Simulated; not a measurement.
Starting geometry of a relaxation of a model of amorphous Si₂₄O₄₈La, as a machine-learned potential (CHGNet) left it. It is a model cell: composition and starting density were chosen by hand, and all elements were melted together. Formal charges leave 3 electrons over.

```yaml
crystal:
  lattice:
    - [10.35252, 0.00000, 0.00000]
    - [0.00000, 10.35252, 0.00000]
    - [0.00000, 0.00000, 10.35252]
  atoms:
    - { symbol: Si, position: [0.51362, 0.51080, 0.58890] }
    - { symbol: Si, position: [0.46596, 0.91649, 0.83570] }
    - { symbol: Si, position: [0.57179, 0.22301, 0.60595] }
    - { symbol: Si, position: [0.18106, 0.47617, 0.89558] }
    - { symbol: Si, position: [0.98426, 0.46993, 0.35246] }
    - { symbol: Si, position: [0.20504, 0.83554, 0.26249] }
    - { symbol: Si, position: [0.38582, 0.01996, 0.54699] }
    - { symbol: Si, position: [0.80230, 0.77413, 0.98261] }
    - { symbol: Si, position: [0.20287, 0.91061, 0.71048] }
    - { symbol: Si, position: [0.94272, 0.98212, 0.29236] }
    - { symbol: Si, position: [0.52871, 0.15637, 0.01883] }
    - { symbol: Si, position: [0.92733, 0.24611, 0.19756] }
    - { symbol: Si, position: [0.73235, 0.60820, 0.39022] }
    - { symbol: Si, position: [0.92444, 0.96606, 0.77189] }
    - { symbol: Si, position: [0.05323, 0.64736, 0.11135] }
    - { symbol: Si, position: [0.62505, 0.67472, 0.79264] }
    - { symbol: Si, position: [0.79353, 0.17642, 0.42311] }
    - { symbol: Si, position: [0.84048, 0.74622, 0.61555] }
    - { symbol: Si, position: [0.43635, 0.02109, 0.26147] }
    - { symbol: Si, position: [0.34471, 0.37294, 0.01319] }
    - { symbol: Si, position: [0.67967, 0.83709, 0.22123] }
    - { symbol: Si, position: [0.00262, 0.49935, 0.66229] }
    - { symbol: Si, position: [0.84441, 0.25073, 0.68565] }
    - { symbol: Si, position: [0.32152, 0.74251, 0.52451] }
    - { symbol: O, position: [0.91580, 0.71660, 0.07249] }
    - { symbol: O, position: [0.62627, 0.54229, 0.48503] }
    - { symbol: O, position: [0.49705, 0.02078, 0.94389] }
    - { symbol: O, position: [0.74017, 0.64754, 0.90081] }
    - { symbol: O, position: [0.23937, 0.02634, 0.60674] }
    - { symbol: O, position: [0.89474, 0.12181, 0.75981] }
    - { symbol: O, position: [0.82335, 0.89026, 0.25062] }
    - { symbol: O, position: [0.86813, 0.26366, 0.53277] }
    - { symbol: O, position: [0.08188, 0.56051, 0.98388] }
    - { symbol: O, position: [0.33413, 0.51439, 0.92312] }
    - { symbol: O, position: [0.38923, 0.60414, 0.56049] }
    - { symbol: O, position: [0.47819, 0.10186, 0.64984] }
    - { symbol: O, position: [0.42576, 0.86433, 0.54414] }
    - { symbol: O, position: [0.66031, 0.69043, 0.27790] }
    - { symbol: O, position: [0.90882, 0.32439, 0.06535] }
    - { symbol: O, position: [0.51638, 0.76866, 0.85299] }
    - { symbol: O, position: [0.07740, 0.94771, 0.79476] }
    - { symbol: O, position: [0.48607, 0.35442, 0.58418] }
    - { symbol: O, position: [0.31106, 0.94022, 0.21218] }
    - { symbol: O, position: [0.02110, 0.32655, 0.29961] }
    - { symbol: O, position: [0.69399, 0.74822, 0.67347] }
    - { symbol: O, position: [0.02758, 0.48336, 0.50670] }
    - { symbol: O, position: [0.07379, 0.90082, 0.32230] }
    - { symbol: O, position: [0.90676, 0.38782, 0.73900] }
    - { symbol: O, position: [0.68579, 0.25782, 0.71577] }
    - { symbol: O, position: [0.46743, 0.14046, 0.16438] }
    - { symbol: O, position: [0.78790, 0.23583, 0.27882] }
    - { symbol: O, position: [0.20288, 0.77417, 0.62722] }
    - { symbol: O, position: [0.13673, 0.49099, 0.74410] }
    - { symbol: O, position: [0.56416, 0.92909, 0.27285] }
    - { symbol: O, position: [0.19666, 0.32733, 0.95010] }
    - { symbol: O, position: [0.16699, 0.75383, 0.13304] }
    - { symbol: O, position: [0.67978, 0.18920, 0.01094] }
    - { symbol: O, position: [0.84792, 0.89311, 0.88938] }
    - { symbol: O, position: [0.31229, 0.90120, 0.82233] }
    - { symbol: O, position: [0.26926, 0.74414, 0.37601] }
    - { symbol: O, position: [0.82694, 0.71141, 0.46460] }
    - { symbol: O, position: [0.56851, 0.53759, 0.73835] }
    - { symbol: O, position: [0.82717, 0.49390, 0.34029] }
    - { symbol: O, position: [0.88449, 0.04817, 0.42388] }
    - { symbol: O, position: [0.04631, 0.57473, 0.25161] }
    - { symbol: O, position: [0.45754, 0.27955, 0.94500] }
    - { symbol: O, position: [0.97628, 0.09498, 0.18556] }
    - { symbol: O, position: [0.67813, 0.82526, 0.06420] }
    - { symbol: O, position: [0.40005, 0.08059, 0.40382] }
    - { symbol: O, position: [0.64561, 0.16835, 0.47759] }
    - { symbol: O, position: [0.89428, 0.89118, 0.63680] }
    - { symbol: O, position: [0.93043, 0.63772, 0.68813] }
    - { symbol: La, position: [0.74428, 0.38028, 0.95376] }
```

Method: PBE, scalar-relativistic without spin-orbit coupling (plane waves to 420 eV, PAW). Sampling: the zone centre alone; Fermi-Dirac width 0.02 eV; collinear spin, started from a total moment of 1 μB (at the end a net moment of 1.0 μB). The cell may change its shape at fixed volume.

Neighbours within Si-Si 2.60 Å, Si-O 1.92 Å, Si-La 3.20 Å, O-O 1.58 Å, O-La 3.00 Å, La-La 3.96 Å count as bonded. Two cations that share two anions don't count as bonded, nor two that share one unless they lie closer than Si-Si 2.38 Å, Si-La 3.11 Å, La-La 3.85 Å.

### Question
What does the relaxation do?

### Answer
The energy falls by 24 meV/atom in 22 steps, and the largest force component goes from 2.03 to 0.023 eV/Å. The run converged. Stress components of up to 1.0 GPa stay. Mean coordination at one set of cut-offs (metal atoms count anions alone where O, N, F or Cl are present): Si 3.92 to 3.92, O 2.06 to 2.08, La 5.00 to 6.00. A later run seeded with moments kept them.

### Question
How do the atoms move (Å, apart from the cell's own change and a common shift)?

### Answer

```json
[
 {"atom": "O55", "dx": "0.59", "dy": "0.40", "dz": "0.67"},
 {"atom": "Si20", "dx": "0.68", "dy": "0.30", "dz": "-0.37"},
 {"atom": "O34", "dx": "0.07", "dy": "0.00", "dz": "-0.67"},
 {"atom": "O53", "dx": "-0.25", "dy": "-0.48", "dz": "0.33"},
 {"atom": "O50", "dx": "-0.38", "dy": "-0.05", "dz": "-0.40"},
 {"atom": "O66", "dx": "0.06", "dy": "-0.15", "dz": "-0.52"},
 {"atom": "O64", "dx": "-0.48", "dy": "-0.06", "dz": "-0.15"},
 {"atom": "O36", "dx": "-0.26", "dy": "0.23", "dz": "-0.26"},
 {"atom": "O70", "dx": "-0.22", "dy": "0.34", "dz": "-0.16"},
 {"atom": "O35", "dx": "0.31", "dy": "0.28", "dz": "0.07"},
 {"atom": "O33", "dx": "0.32", "dy": "0.25", "dz": "0.05"},
 {"atom": "O65", "dx": "0.33", "dy": "-0.20", "dz": "0.12"},
 {"atom": "O26", "dx": "0.32", "dy": "-0.02", "dz": "0.23"},
 {"atom": "O48", "dx": "-0.17", "dy": "-0.35", "dz": "-0.07"},
 {"atom": "Si22", "dx": "-0.07", "dy": "-0.36", "dz": "0.12"},
 {"atom": "O25", "dx": "-0.02", "dy": "-0.29", "dz": "0.23"},
 {"atom": "O69", "dx": "-0.20", "dy": "0.16", "dz": "-0.25"},
 {"atom": "O52", "dx": "0.22", "dy": "0.10", "dz": "0.26"},
 {"atom": "O30", "dx": "-0.14", "dy": "-0.31", "dz": "-0.08"},
 {"atom": "O46", "dx": "0.07", "dy": "-0.31", "dz": "0.13"},
 {"atom": "O27", "dx": "0.29", "dy": "-0.14", "dz": "-0.08"},
 {"atom": "O59", "dx": "0.14", "dy": "0.30", "dz": "0.04"},
 {"atom": "O71", "dx": "0.23", "dy": "-0.23", "dz": "0.04"},
 {"atom": "O72", "dx": "-0.05", "dy": "-0.32", "dz": "0.03"},
 {"atom": "O51", "dx": "-0.07", "dy": "0.31", "dz": "-0.09"},
 {"atom": "O58", "dx": "0.07", "dy": "-0.30", "dz": "0.02"},
 {"atom": "Si19", "dx": "-0.25", "dy": "0.06", "dz": "-0.18"},
 {"atom": "La73", "dx": "-0.28", "dy": "-0.12", "dz": "-0.01"},
 {"atom": "O38", "dx": "-0.02", "dy": "0.17", "dz": "0.25"},
 {"atom": "O31", "dx": "-0.12", "dy": "0.12", "dz": "-0.24"},
 {"atom": "Si23", "dx": "-0.15", "dy": "-0.24", "dz": "-0.09"},
 {"atom": "Si7", "dx": "-0.15", "dy": "0.19", "dz": "-0.17"},
 {"atom": "Si1", "dx": "0.20", "dy": "0.14", "dz": "0.16"},
 {"atom": "O42", "dx": "-0.03", "dy": "0.26", "dz": "0.10"},
 {"atom": "O62", "dx": "0.24", "dy": "0.00", "dz": "0.15"},
 {"atom": "Si8", "dx": "0.02", "dy": "-0.25", "dz": "0.12"},
 {"atom": "Si11", "dx": "-0.06", "dy": "-0.12", "dz": "-0.25"},
 {"atom": "Si17", "dx": "-0.22", "dy": "0.12", "dz": "-0.11"},
 {"atom": "O60", "dx": "-0.14", "dy": "0.10", "dz": "0.21"},
 {"atom": "O49", "dx": "-0.13", "dy": "-0.21", "dz": "-0.11"},
 {"atom": "Si10", "dx": "-0.25", "dy": "0.06", "dz": "-0.07"},
 {"atom": "O54", "dx": "-0.16", "dy": "0.07", "dz": "-0.19"},
 {"atom": "Si14", "dx": "0.06", "dy": "-0.25", "dz": "0.01"},
 {"atom": "O39", "dx": "-0.01", "dy": "0.25", "dz": "-0.06"},
 {"atom": "O63", "dx": "0.19", "dy": "0.16", "dz": "0.05"},
 {"atom": "O47", "dx": "-0.24", "dy": "0.03", "dz": "0.05"},
 {"atom": "O37", "dx": "-0.03", "dy": "0.21", "dz": "-0.13"},
 {"atom": "Si13", "dx": "0.17", "dy": "0.10", "dz": "0.14"},
 {"atom": "Si24", "dx": "0.08", "dy": "0.20", "dz": "0.11"},
 {"atom": "O43", "dx": "-0.22", "dy": "0.05", "dz": "0.05"},
 {"atom": "O32", "dx": "-0.11", "dy": "-0.18", "dz": "-0.11"},
 {"atom": "Si3", "dx": "-0.17", "dy": "0.14", "dz": "-0.08"},
 {"atom": "O56", "dx": "-0.13", "dy": "0.09", "dz": "0.16"},
 {"atom": "O57", "dx": "-0.10", "dy": "-0.12", "dz": "0.16"},
 {"atom": "Si6", "dx": "-0.19", "dy": "0.06", "dz": "0.10"},
 {"atom": "O28", "dx": "0.05", "dy": "-0.15", "dz": "0.15"},
 {"atom": "Si5", "dx": "0.13", "dy": "-0.12", "dz": "0.10"},
 {"atom": "Si2", "dx": "0.17", "dy": "0.03", "dz": "-0.11"},
 {"atom": "O68", "dx": "-0.03", "dy": "-0.20", "dz": "0.01"},
 {"atom": "Si15", "dx": "0.15", "dy": "-0.05", "dz": "0.12"},
 {"atom": "O67", "dx": "-0.13", "dy": "0.14", "dz": "0.00"},
 {"atom": "Si4", "dx": "0.15", "dy": "0.02", "dz": "0.12"},
 {"atom": "Si12", "dx": "-0.03", "dy": "0.18", "dz": "-0.03"},
 {"atom": "Si9", "dx": "0.10", "dy": "0.10", "dz": "0.10"},
 {"atom": "O29", "dx": "-0.13", "dy": "0.07", "dz": "-0.09"},
 {"atom": "O61", "dx": "0.15", "dy": "0.06", "dz": "0.03"},
 {"atom": "Si18", "dx": "0.11", "dy": "-0.11", "dz": "0.05"},
 {"atom": "O41", "dx": "0.06", "dy": "-0.09", "dz": "0.10"},
 {"atom": "Si16", "dx": "0.10", "dy": "-0.01", "dz": "0.09"},
 {"atom": "Si21", "dx": "-0.09", "dy": "0.07", "dz": "-0.05"},
 {"atom": "O45", "dx": "0.10", "dy": "0.04", "dz": "0.05"},
 {"atom": "O44", "dx": "-0.03", "dy": "-0.09", "dz": "0.04"},
 {"atom": "O40", "dx": "0.02", "dy": "-0.07", "dz": "0.03"}
]
```
